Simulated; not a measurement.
TiTe2: x(Sn) = 0.5, 12 atoms, P1

The reference is TiTe2 in the CdI2 type structure (space group P-3m1, No. 164; a = 3.6973 Å, c = 6.3840 Å; layered, stacked along the Cartesian z axis).

The other end (x = 1) is TiSn2 (space group P-3m1, No. 164; a hypothetical phase, not in the database extracts checked; no longer layered once relaxed): 21.27 Å³/atom, gap zero; this end may not be an ambient phase.

Perturbation: Sn replaces 50.0 % of the Te, ordered in a cell of 12 atoms (starting symmetry P1) and fully relaxed.

Computed with PBE-D3(BJ), no SOC. Settings: 9×7×7 k-points, 0.05 eV Fermi–Dirac smearing, for the changed cell.

```tsv
quantity	base	changed	shift
volume per atom	25.19 Å³	22.89 Å³	-2.30 Å³
band gap	zero	zero	–
mixing energy (to 0.01 eV only: unlike meshes or grids) (against an end that may be hypothetical)	–	+0.10 eV/atom	–
deviation of the volume from the linear (Vegard-type) interpolation	–	-1.5 %	–
```

Cost of the whole job for the changed cell (relaxation, final SCF and bands): about 90 core-minutes (a rough figure).

These are small ordered cells, not random alloys; other orderings at the same x differ. With Te present, leaving out spin-orbit coupling can change the band edges. Stability against distortions was not tested. All final runs are without spin polarisation. TiSn2 changed shape markedly on relaxing and left the parent's layered structure type: its Sn atoms touch across the former gap between layers. The mixing energy and the volume deviation therefore compare unlike structures. Magnetic states were not tried.
